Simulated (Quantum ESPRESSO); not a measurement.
Checking a run of Quantum ESPRESSO on a (100) slab of Re (cut from a parent of space group no. 194; 6 atoms in the cell). The aim is a self-consistent single point with DFT, LDA (PZ), plane waves, GBRV 1.5 ultrasoft (LDA) pseudopotentials.

Cell that was meant: a = 2.7228 Å, b = 4.4047 Å, c = 16.3863 Å, α = 90.00°, β = 90.00°, γ = 90.00°.

Part of the input:

```fortran
    nat = 6
    ntyp = 1
    ecutwfc = 40
    occupations = 'smearing'
    smearing = 'mp'
    degauss = 0.0036749
    edir = 3
```

Output, abridged:

```
     Presently no symmetry can be used with electric field
     G-vector sticks info
     --------------------
   [... lines left out ...]

     kinetic-energy cutoff     =      40.0000  Ry
     charge density cutoff     =     160.0000  Ry
   [... lines left out ...]

     starting charge      86.9998, renormalised to      90.0000

     negative rho (up, down):  8.387E-01 0.000E+00

     Adding external electric field

     Computed dipole along edir(3) :
        Elec. dipole          0.1321 Ry au,          0.3357 Debye
        Ion. dipole           0.1321 Ry au,          0.3357 Debye
        Dipole                0.0001 Ry au,          0.0002 Debye
        Dipole field          0.0000 Ry au,

        Potential amp.       -0.0000 Ry
        Total length         29.4173 bohr
     Self-consistent Calculation

     iteration #  1     ecut=    40.00 Ry     beta= 0.40

---- Real-time Memory Report at c_bands before calling an iterative solver
           444 MiB given to the printing process from OS
           126 MiB allocation reported by mallinfo(arena+hblkhd)
------------------

     negative rho (up, down):  8.299E-01 0.000E+00

     Adding external electric field

     Computed dipole along edir(3) :
        Elec. dipole          0.1321 Ry au,          0.3356 Debye
        Ion. dipole           0.1321 Ry au,          0.3357 Debye
   [... lines left out ...]
           560 MiB given to the printing process from OS
           160 MiB allocation reported by mallinfo(arena+hblkhd)
------------------

     negative rho (up, down):  8.319E-01 0.000E+00

     Adding external electric field

     Computed dipole along edir(3) :
        Elec. dipole          0.1321 Ry au,          0.3357 Debye
        Ion. dipole           0.1321 Ry au,          0.3357 Debye
        Dipole                0.0002 Ry au,          0.0006 Debye
        Dipole field          0.0000 Ry au,

        Potential amp.       -0.0001 Ry
        Total length         29.4173 bohr
     End of self-consistent calculation

     the Fermi energy is     8.3941 ev

!    total energy              =   -1143.81427277 Ry
     estimated scf accuracy    <          2.8E-10 Ry
     smearing contrib. (-TS)   =      -0.00001824 Ry
     internal energy E=F+TS    =   -1143.81425453 Ry

     electric field correction =       0.00000000 Ry

     convergence has been achieved in  17 iterations

     negative rho (up, down):  8.319E-01 0.000E+00

     Forces acting on atoms (cartesian axes, Ry/au):

     atom    1 type  1   force =     0.00000010   -0.00000029   -0.06234068
     atom    2 type  1   force =    -0.00000017    0.00000016    0.11090648
     atom    3 type  1   force =    -0.00000005   -0.00000016    0.00946164
     atom    4 type  1   force =     0.00000004    0.00000020   -0.00952267
     atom    5 type  1   force =     0.00000003   -0.00000008   -0.11088515
     atom    6 type  1   force =     0.00000006    0.00000016    0.06238038

     Total force =     0.180426     Total SCF correction =     0.000095

   JOB DONE.
```

**Question.** Is this run sound? If not, what is wrong?

**Answer.** The input has a weak point, though it does little harm to the energy and forces here: ecutrho is not set, so the density cutoff falls to the default of four times ecutwfc, which is low for ultrasoft pseudopotentials. The charge density holds wave vectors up to twice those of the orbitals (four times the energy cutoff), and augmentation charges need more still. The safe choice is to set a higher density cutoff. The run converged in 17 iterations, and against the sound input the free energy is nearly the same (within 1 meV/atom) and the largest force stays at 2.852 eV/Å.

An input that runs soundly differs in these lines (not the only fix; some lines may just follow from the change or write a value another way):
```diff
+    ecutrho = 320
```

With that input, the run converged in 16 iterations: free energy E − TS -15562.3902 eV; Fermi level (on the code's own zero) 8.39 eV; largest force (vector length) 2.852 eV/Å (DFT, LDA (PZ), plane waves, GBRV 1.5 ultrasoft (LDA) pseudopotentials).

On the sound input: the starting cell comes from a database of computed structures (which also holds hypothetical and non-ambient phases and stackings), without a prior relaxation at this level. The slab is cut from that crystal, and its faces are unrelaxed. Its lattice was rescaled in the plane by a random factor within 2.5 % of one. Spin polarisation is off. Forces in this geometry exceed 1 eV/Å. Without a gap this mesh is coarse (it stands for a supercell whose shortest in-plane vector is 18 Å).
